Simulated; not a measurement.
**Si on the 1x1 (111) surface of fcc Al, one in a 1x1 cell, started at the site 'bridge Al-Al (span 2.9 Å)'**

These are PBE (plane waves to 420 eV, PAW) values and carry that method's errors.

Model: 5-atom slab, 7.0 Å thick at the start under the adsorbate (thin: gaps and levels are the slab's own), 12x12x1 mesh, Fermi-Dirac 0.1 eV, dipole correction, 2 atoms held, the rest relaxed; held to the start's symmetry, so lower structures may exist; spin-polarised, no spin-orbit, no U, no dispersion correction. The starting moment vanished. At the end it is bonded to 3 Al. In PBE it is, or lies within 0.03 eV of, the lowest of the starts that converged.

```
Item                                                                                                                                             Result
--------------------------------------------------------------------------------------  ---------------------------------------------------------------
adsorption energy against an atom of bulk silicon                                                                                               0.41 eV
work function of the top face                                                                                                                   4.59 eV
change of the work function                                                                                                                     0.56 eV
change of the step from the bottom to the top vacuum level, against the clean slab                                                              0.46 eV
energy released by relaxation                                                                                                                   0.38 eV
height of the binding atom over the mean of the host atoms within 0.3 Å of the top one                                                          2.197 Å
magnetic moment of the cell                                                                                                                     0.00 μB
nearest host atom in each of the top 3 layers                                                                  Al at 2.75 Å, Al at 4.83 Å, Al at 6.88 Å
largest move of a host atom                                                                                                                      0.05 Å
note                                                                                    in the relaxation the adsorbate left its starting site by 0.8 Å
cost                                                                                                              about 6 core-minutes (a rough figure)
```

A negative adsorption energy means that the adsorbate is more stable on the surface than in its reference.
